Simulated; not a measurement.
**SnTe: tensor shear ε_xy = +1.14 %**

The reference is SnTe in the rock salt structure (space group Fm-3m, No. 225; a = 6.409 Å). Axes: x, y, z lie along the cube axes.

Perturbation: tensor shear ε_xy = +1.14 % (engineering shear γ = 0.0228); the atoms relax in the strained cell.

Level of theory: PBE (PAW; 420 eV plane waves; spin-orbit coupling left out). Γ-centred 13×13×13 mesh, Fermi–Dirac width 0.05 eV.

- Volume per atom: 32.91 Å³ (base 32.91 Å³)
- Space group: Immm (No. 71) (base Fm-3m (No. 225))
- Shortest interatomic distance: 3.205 Å (base 3.205 Å)
- Energy relative to the base (free energy F): +0.9 meV/atom
- Pressure (mean of the normal stresses, compression positive): 0.0 GPa (base 0.0 GPa)
- Band gap: zero (base 0.05 eV)
- Stress (xx, yy, zz, yz, xz, xy; compression positive): (0.0, 0.0, 0.0, 0.0, 0.0, -0.4) GPa (rough)

Without a gap, meshes like the base's 13×13×13 leave anisotropic stresses uncertain by several tenths of a GPa, and small strain energies with them. With Te present, leaving out spin-orbit coupling can change the band edges. No phonon test of stability was made. All final runs are without spin polarisation. The zero or small gap of SnTe can change with the level of theory.
